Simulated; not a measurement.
## Short convergence ladders for a (100) slab of ZnF2 (cut from a parent of space group no. 136; 12 atoms in the cell)

```xyz
12
Lattice="4.6765 0.0000 0.0000 0.0000 3.1143 0.0000 0.0000 0.0000 22.8572" Properties=species:S:1:pos:R:3 pbc="T T T"
Zn     0.0000     0.0000    10.2595
Zn     2.3382     1.5572     7.9212
F      1.4170     0.0000     7.0000
F      0.9213     1.5572     9.3382
F      3.7552     1.5572    11.1807
F      3.2595     0.0000     8.8425
Zn     0.0000     0.0000    14.9360
Zn     2.3382     1.5572    12.5977
F      1.4170     0.0000    11.6765
F      0.9213     1.5572    14.0147
F      3.7552     1.5572    15.8572
F      3.2595     0.0000    13.5190
```

Base method: PBE (plane waves, PAW).

Base settings: basis.ecutwfc = 420 eV; kpoints.mp_grid.grid = 3 5 1; hamiltonian.xc = pbe; hamiltonian.pseudopotentials = {kind: paw} (the program's default PAW files); scf.occupations.method = fermi_dirac; scf.occupations.width = 0.01 eV.

The count of work is k-points × plane waves × bands × iterations; it is no time. 

**The vacuum**

The mesh stays at the base's, so the ladder's end is converged at best in this setting alone.

Only quantities that move along the ladder and can be compared are tabulated.

```csv
vacuum between outermost atoms (Å),free energy less the last step's (meV/atom),largest difference of a force vector from the last step's (eV/Å),gap on the mesh (eV),count of work / last
3.0,-4.33,0.060,3.517,0.39
4.0,-1.02,0.015,3.573,0.38
5.0,-0.23,0.004,3.606,0.41
6.0,0.05,0.001,3.620,0.44
7.0,0.01,0.000,3.625,0.47
8.0,-0.02,0.000,3.627,0.49
10.0,-0.01,0.000,3.628,0.56
12.0,-0.05,0.000,3.628,0.61
14.0,0.00,0.000,3.628,0.59
17.0,-0.07,0.000,3.628,0.67
20.0,-0.02,0.000,3.628,0.74
25.0,-0.03,0.000,3.628,0.87
30.0,0.00,0.000,3.628,1.0
```

Smallest vacuum between outermost atoms (Å) that holds the forces within 0.005 eV/Å of the last step, with all finer ones: 5.0, at 0.41 of the last step's count of work; the step before is off by 0.015 eV/Å.

Smallest vacuum between outermost atoms (Å) that holds the gap on the mesh within 0.05 eV of the last step, with all finer ones: 5.0, at 0.41 of the last step's count of work; the step before is off by 0.055 eV.

Smallest vacuum between outermost atoms (Å) that holds the free energy within 2 meV/atom of the last step, with all finer ones: 4.0, at 0.38 of the last step's count of work; the step before is off by 4.3 meV/atom.

**The plane-wave cutoff**

The mesh stays at the base's, so the ladder's end is converged at best in this setting alone.

Only quantities that move along the ladder and can be compared are tabulated.

| basis.ecutwfc | free energy less the last step's (meV/atom) | largest difference of a force vector from the last step's (eV/Å) | gap on the mesh (eV) | count of work / last |
|---|---|---|---|---|
| 210 eV | 6964.83 | 1.151 | 3.852 | 0.16 |
| 250 eV | 2210.93 | 0.176 | 3.746 | 0.18 |
| 295 eV | 546.19 | 0.156 | 3.690 | 0.21 |
| 355 eV | 70.77 | 0.028 | 3.627 | 0.24 |
| 420 eV | 6.09 | 0.003 | 3.628 | 0.31 |
| 505 eV | 1.42 | 0.001 | 3.630 | 0.47 |
| 630 eV | 0.56 | 0.001 | 3.630 | 0.57 |
| 840 eV | 0.00 | 0.000 | 3.630 | 1.0 |

Coarsest basis.ecutwfc that holds the free energy within 5 meV/atom of the last step, with all finer ones: 505 eV; the step before is off by 6.1 meV/atom.

Coarsest basis.ecutwfc that holds the gap on the mesh within 0.01 eV of the last step, with all finer ones: 355 eV, at 0.24 of the last step's count of work; the step before is off by 0.060 eV.

Coarsest basis.ecutwfc that holds the forces within 0.02 eV/Å of the last step, with all finer ones: 420 eV, at 0.31 of the last step's count of work; the step before is off by 0.028 eV/Å.

On the base run: the starting cell has typed, rounded lattice constants, without a prior relaxation at this level. The slab is cut from that crystal, and its faces are unrelaxed. Its lattice was rescaled by up to half a per cent. Spin polarisation is off, though cut faces can carry moments; a gap of a slab can lie between surface states. In the base run, forces exceed 1 eV/Å.

Keys are those of the program.
